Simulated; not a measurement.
Consider this model of liquid or glassy (it is in mid-quench) Si30N44Zr3. The frame is taken from the quench, at a set temperature of 2392 K (mean kinetic temperature of the ramp that ends there 2753 K), run with the CHGNet potential and a short-range wall. N atoms were pushed apart under 1.9 Å during the dynamics, to hinder bonds among them. The volume is set by the preparation, not predicted. It is a model cell: composition and starting density were chosen by hand, and all elements were melted together. Levels lie close to the Fermi energy in this frame, and no moments were tried. The stretch lasted under a few ps.

```yaml
crystal:
  lattice:
    - [9.55201, 0.00000, 0.00000]
    - [0.00000, 9.55201, 0.00000]
    - [0.00000, 0.00000, 9.55201]
  atoms:
    - { symbol: Si, position: [0.78480, 0.53036, 0.91050] }
    - { symbol: Si, position: [0.65439, 0.81668, 0.43304] }
    - { symbol: Si, position: [0.81854, 0.31184, 0.30765] }
    - { symbol: Si, position: [0.60182, 0.32820, 0.40991] }
    - { symbol: Si, position: [0.82532, 0.57142, 0.57334] }
    - { symbol: Si, position: [0.97192, 0.14491, 0.99913] }
    - { symbol: Si, position: [0.36123, 0.51117, 0.45530] }
    - { symbol: Si, position: [0.04789, 0.08255, 0.31664] }
    - { symbol: Si, position: [0.85627, 0.83831, 0.02399] }
    - { symbol: Si, position: [0.41589, 0.79848, 0.27605] }
    - { symbol: Si, position: [0.35754, 0.42046, 0.81143] }
    - { symbol: Si, position: [0.26849, 0.88261, 0.83497] }
    - { symbol: Si, position: [0.14156, 0.56856, 0.60500] }
    - { symbol: Si, position: [0.08157, 0.32395, 0.42436] }
    - { symbol: Si, position: [0.57363, 0.99688, 0.92722] }
    - { symbol: Si, position: [0.01511, 0.05954, 0.75078] }
    - { symbol: Si, position: [0.77229, 0.83220, 0.75614] }
    - { symbol: Si, position: [0.70881, 0.28533, 0.07982] }
    - { symbol: Si, position: [0.96474, 0.36222, 0.78178] }
    - { symbol: Si, position: [0.28518, 0.14913, 0.86753] }
    - { symbol: Si, position: [0.26077, 0.09100, 0.17952] }
    - { symbol: Si, position: [0.36007, 0.65358, 0.98926] }
    - { symbol: Si, position: [0.61097, 0.75739, 0.09562] }
    - { symbol: Si, position: [0.79410, 0.08058, 0.56515] }
    - { symbol: Si, position: [0.29762, 0.39927, 0.13963] }
    - { symbol: Si, position: [0.84625, 0.66608, 0.26924] }
    - { symbol: Si, position: [0.49490, 0.63556, 0.73480] }
    - { symbol: Si, position: [0.28755, 0.80522, 0.52215] }
    - { symbol: Si, position: [0.96058, 0.84499, 0.48046] }
    - { symbol: Si, position: [0.02049, 0.45752, 0.07996] }
    - { symbol: N, position: [0.11937, 0.77750, 0.55897] }
    - { symbol: N, position: [0.66308, 0.72015, 0.26391] }
    - { symbol: N, position: [0.93475, 0.42925, 0.40789] }
    - { symbol: N, position: [0.60716, 0.19548, 0.97608] }
    - { symbol: N, position: [0.08584, 0.07528, 0.13908] }
    - { symbol: N, position: [0.30389, 0.22037, 0.04862] }
    - { symbol: N, position: [0.17984, 0.46489, 0.47624] }
    - { symbol: N, position: [0.75038, 0.73209, 0.91277] }
    - { symbol: N, position: [0.76050, 0.95141, 0.43965] }
    - { symbol: N, position: [0.33878, 0.46581, 0.98347] }
    - { symbol: N, position: [0.19373, 0.01143, 0.74066] }
    - { symbol: N, position: [0.91263, 0.18441, 0.69144] }
    - { symbol: N, position: [0.30747, 0.92359, 0.24049] }
    - { symbol: N, position: [0.91433, 0.70115, 0.11381] }
    - { symbol: N, position: [0.45605, 0.40755, 0.29389] }
    - { symbol: N, position: [0.21533, 0.20018, 0.34527] }
    - { symbol: N, position: [0.97944, 0.49584, 0.64180] }
    - { symbol: N, position: [0.65473, 0.22789, 0.54527] }
    - { symbol: N, position: [0.86750, 0.47519, 0.24258] }
    - { symbol: N, position: [0.07315, 0.89942, 0.33550] }
    - { symbol: N, position: [0.26253, 0.53623, 0.70187] }
    - { symbol: N, position: [0.45450, 0.49823, 0.61619] }
    - { symbol: N, position: [0.85787, 0.67958, 0.43531] }
    - { symbol: N, position: [0.44187, 0.71043, 0.12655] }
    - { symbol: N, position: [0.91182, 0.92227, 0.66526] }
    - { symbol: N, position: [0.09591, 0.21427, 0.86299] }
    - { symbol: N, position: [0.93079, 0.96327, 0.95028] }
    - { symbol: N, position: [0.64557, 0.25394, 0.24275] }
    - { symbol: N, position: [0.67780, 0.47472, 0.03440] }
    - { symbol: N, position: [0.63884, 0.97700, 0.75773] }
    - { symbol: N, position: [0.95827, 0.47291, 0.92610] }
    - { symbol: N, position: [0.51089, 0.67538, 0.88629] }
    - { symbol: N, position: [0.74235, 0.52141, 0.71379] }
    - { symbol: N, position: [0.39114, 0.99730, 0.91209] }
    - { symbol: N, position: [0.91451, 0.17589, 0.42091] }
    - { symbol: N, position: [0.66183, 0.92383, 0.07564] }
    - { symbol: N, position: [0.67743, 0.73282, 0.62226] }
    - { symbol: N, position: [0.14771, 0.52492, 0.18144] }
    - { symbol: N, position: [0.47982, 0.89905, 0.40760] }
    - { symbol: N, position: [0.39729, 0.80252, 0.67259] }
    - { symbol: N, position: [0.20453, 0.74822, 0.93735] }
    - { symbol: N, position: [0.39120, 0.23579, 0.73606] }
    - { symbol: N, position: [0.87513, 0.28608, 0.09220] }
    - { symbol: N, position: [0.33042, 0.68573, 0.39602] }
    - { symbol: Zr, position: [0.14490, 0.76532, 0.15779] }
    - { symbol: Zr, position: [0.46590, 0.99946, 0.60295] }
    - { symbol: Zr, position: [0.64143, 0.27814, 0.75074] }
```

All values below come from PBE, scalar-relativistic without spin-orbit coupling (plane waves to 420 eV, PAW). Sampling: the zone centre alone; Fermi-Dirac width 0.1 eV; no spin polarisation. One k-point is coarse where levels lie close to the Fermi energy, as here: forces can move by some tenths of an eV/Å on a denser mesh.

**Question.** What static pressure (without the ions' kinetic part) does the frame have on this sampling and cutoff?

**Answer.** 1.35 GPa

**Question.** Which atoms bear the largest forces, and how large is the r.m.s. force component?

**Answer.** Si27 (10.59 eV/Å along [0.12, 0.15, -0.98]), N51 (9.77 eV/Å along [0.47, -0.16, 0.87]), Si13 (9.09 eV/Å along [-0.87, 0.46, -0.19]), N73 (8.95 eV/Å along [0.88, -0.47, -0.03]), N63 (7.75 eV/Å along [-0.35, -0.63, 0.70]), N57 (7.41 eV/Å along [0.32, 0.83, -0.45]), Si18 (7.37 eV/Å along [-0.84, 0.51, -0.17]), N62 (7.02 eV/Å along [-0.20, 0.19, 0.96]). The r.m.s. component is 2.46 eV/Å.
